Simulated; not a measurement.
The reference is BP in the zinc blende structure (space group F-43m, No. 216; a = 4.548 Å). Axes: x, y, z lie along the cube axes.

All numbers come from Kohn–Sham DFT with the PBE functional, run with PAW and 420 eV plane waves, no spin-orbit coupling.

Strains are applied to the cell and any free atomic positions relax.

One change was made to it. Results:

```tsv
quantity	base	after
band gap	1.25 eV	0.75 eV
smallest direct gap	3.39 eV	3.14 eV
pressure (mean of the normal stresses, compression positive)	0.01 GPa	5.21 GPa
```

Problem. Which change produced these results?
A) uniaxial strain ε_zz = +3.00 %
B) uniaxial strain ε_zz = −3.00 %
C) uniaxial strain ε_zz = +2.50 %
D) uniaxial strain ε_zz = −0.50 %
E) uniaxial strain ε_zz = +0.50 %

Solution. B, uniaxial strain ε_zz = −3.00 %. For comparison, the band gap in the other runs: uniaxial strain ε_zz = −0.50 % gives 1.17 eV; uniaxial strain ε_zz = +0.50 % gives 1.22 eV; uniaxial strain ε_zz = +3.00 % gives 1.07 eV; uniaxial strain ε_zz = +2.50 % gives 1.10 eV.

Stability against distortions was not tested.
